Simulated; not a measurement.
## H on the 1x1 (111) surface of fcc Al, one in a 1x1 cell, started at the site 'hollow Al-Al-Al over Al at depth 2.3 Å'

All values below come from PBE (plane waves to 420 eV, PAW).

Slab: 5 atoms, 7.0 Å thick at the start under the adsorbate (thin: gaps and levels are the slab's own); k 12x12x1, smearing 0.1 eV, dipole-corrected; 2 atoms held, the rest relaxed; symmetry of the start imposed; no spin, no spin-orbit, no U, no dispersion correction. At the end it is bonded to 3 Al. In PBE this state lies 0.03 eV over the lowest of the starts that converged ('bridge Al-Al (span 2.9 Å)').

| Item | Result |
|---|---|
| adsorption energy against ½ H2(g) | 8.3 kcal/mol |
| work function of the top face | 4.16 eV |
| change of the work function | 0.12 eV |
| change of the step from the bottom to the top vacuum level, against the clean slab | 0.042 eV |
| energy released by relaxation | 0.11 eV |
| height of the binding atom over the mean of the host atoms within 0.3 Å of the top one | 1.045 Å |
| distance from the binding atom to the nearest Al of each of the top three host layers, from the top down | 1.95 Å (three Al), 3.45 Å, 6.00 Å |
| largest move of a host atom | 0.09 Å |
| cost | roughly 19 core-seconds |

A negative adsorption energy means that the adsorbate is more stable on the surface than in its reference.
